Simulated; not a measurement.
A run: SnSe2 with a change (one layer a cell, next layer shifted by a/√3 the other way, start R-3m); plane-wave PAW DFT at the PBE-D3(BJ) level (420 eV), no SOC.

Input:

Input:
```yaml
crystal:
  lattice:
    - [1.9070000608, 1.1010069985, 6.8540215738]
    - [-1.9070000608, 1.1010069985, 6.8540215738]
    - [0, -2.2020139969, 6.8540215738]
  atoms:
    - { symbol: Se, position: [0.5885680204, 0.5885680204, 0.5885680204] }
    - { symbol: Sn, position: [0, 0, 0] }
    - { symbol: Se, position: [0.4114319796, 0.4114319796, 0.4114319796] }
basis: { ecutwfc: 420, ecutrho_ratio: 4, xc_grid: 2, fft_grid_basis: typed }
kpoints: { mp_grid: { grid: [10, 10, 10] } }
hamiltonian:
  xc: pbe
  dispersion: d3bj
  pseudopotentials: { kind: paw }
scf: { occupations: { method: fermi_dirac, width: 0.05 }, convergence: { dr2_threshold: 0.0000000003 } }
output: { forces: true, stress: true }
checkpoint: { write: state.ck, write_every: 1000 }
```

Output (explanatory and most iteration lines left out):

```
Pseudopotential: Se, paw, valence charge 16
Pseudopotential: Sn, paw, valence charge 14
Crystal: 3 atoms, lattice volume = 86.345 Å³
Basis set: ecut = 420 eV, 1679 PW (Γ), exchange–correlation on 100×100×100 points (8 copies of the dense FFT grid, shifted against one another)
Bands: 27, of which v1, the nominal top of the filled ones, is band 23 counted from 1 (22 counted from 0)
Symmetry: 12 space group operations
Space group: R-3m (ITA 166), of the structure as read, at distance tolerance 4.4e-5 Å
k-points: 116 of 1000
Functional: x = pbe(κ = 0.804, μ = 0.2195149727645171), c = pbe(β = 0.06672455060314922)
SCF iter   1: F=—  HF=-16964.307660 eV  |F-HF|=—  |Δ(HF+E_count)|=         —  Δρ=1.24e-3  dr2=1.21e-3  ethr=1.77e-3  ⟨swp⟩=6.2  Hψ=13622  notcnv=0
SCF iter   2: F=—  HF=-16964.307009 eV  |F-HF|=—  |Δ(HF+E_count)|=   6.51e-4  Δρ=6.22e-4  dr2=2.21e-4  ethr=2.63e-6  ⟨swp⟩=2.0  Hψ=6734  notcnv=0
SCF 1 converged in 8 iterations: F = -16964.307211 eV  dr2 = 1.54e-10
SCF converged after 8 iterations
Free energy (F): -16964.307211 eV
Internal energy: -16964.307148 eV  (E = F + TS)
E sigma→0 (E₀):  -16964.307180 eV
Entropy (-TS):   -0.000063 eV (-0.021 meV/atom)
Fermi energy:    6.984059 eV
  E_disp       = -0.962646  (pairwise vdW)
--- Forces (eV/Å), atoms counted from 1 ---
  atom   1  Se     0.00000000    -0.00000000    -0.00081010
  atom   2  Sn     0.00000000     0.00000000    -0.00000000
  atom   3  Se    -0.00000000     0.00000000     0.00081010
--- Stress (GPa, compression-positive) ---
        0.005018       0.000000       0.000000
        0.000000       0.005018       0.000000
        0.000000       0.000000       0.007463
  P = ⅓ Tr σ = 0.0058 GPa (0.058 kbar)
```

Stability against distortions was not tested. The cell was made from SnSe2 in the CdI2 type structure (space group P-3m1, No. 164; layered, stacked along the Cartesian z axis) by this change: the layers are restacked (one layer a cell, next layer shifted by a/√3 the other way, start R-3m; a/√3 is a third of the long diagonal of a hexagonal layer's cell, and shifts in brackets are in units of the in-plane vectors) and relaxed.
